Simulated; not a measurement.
# A computed series for TiAl: response to strain

Base system: TiAl (space group P4/mmm, No. 123; a = 2.8239 Å, c = 4.0746 Å; relaxed with 0.1 eV smearing). Axes: x, y, z lie along a, b, c of the conventional cell.

Strains are applied to the cell and any free atomic positions relax; under biaxial strain the out-of-plane vector relaxes too.

All numbers come from PBE, spin-orbit coupling left out, earlier PAW set.

Notes on the quantities. pressure: mean of the normal stresses, compression positive.

```tsv
change	pressure	shortest interatomic distance	space group
base	0.0 GPa	2.824 Å	P4/mmm (No. 123)
biaxial strain −2.66 %, plane normal [001], relaxed out of plane	3.4 GPa	2.749 Å	P4/mmm (No. 123)
biaxial strain −0.72 %, plane normal [001], relaxed out of plane	0.8 GPa	2.804 Å	P4/mmm (No. 123)
biaxial strain +1.75 %, plane normal [001], relaxed out of plane	-1.8 GPa	2.851 Å	P4/mmm (No. 123)
biaxial strain +2.58 %, plane normal [001], relaxed out of plane	(withheld)	(withheld)	P4/mmm (No. 123)
biaxial strain +3.37 %, plane normal [001], relaxed out of plane	(withheld)	2.846 Å	P4/mmm (No. 123)
isotropic strain +0.81 %	-2.6 GPa	2.847 Å	P4/mmm (No. 123)
isotropic strain +1.07 %	-3.4 GPa	2.854 Å	P4/mmm (No. 123)
uniaxial strain ε_xx = +0.94 %	-1.0 GPa	2.824 Å	Pmmm (No. 47)
tensor shear ε_yz = −3.64 %	0.8 GPa	2.780 Å	P2/m (No. 10)
```

Complete the table.


- biaxial strain +2.58 %, plane normal [001], relaxed out of plane, pressure: -2.5 GPa
- biaxial strain +2.58 %, plane normal [001], relaxed out of plane, shortest interatomic distance: 2.849 Å
- biaxial strain +3.37 %, plane normal [001], relaxed out of plane, pressure: -3.0 GPa

Whether these cells are dynamically stable was not tested. All final runs are without spin polarisation.
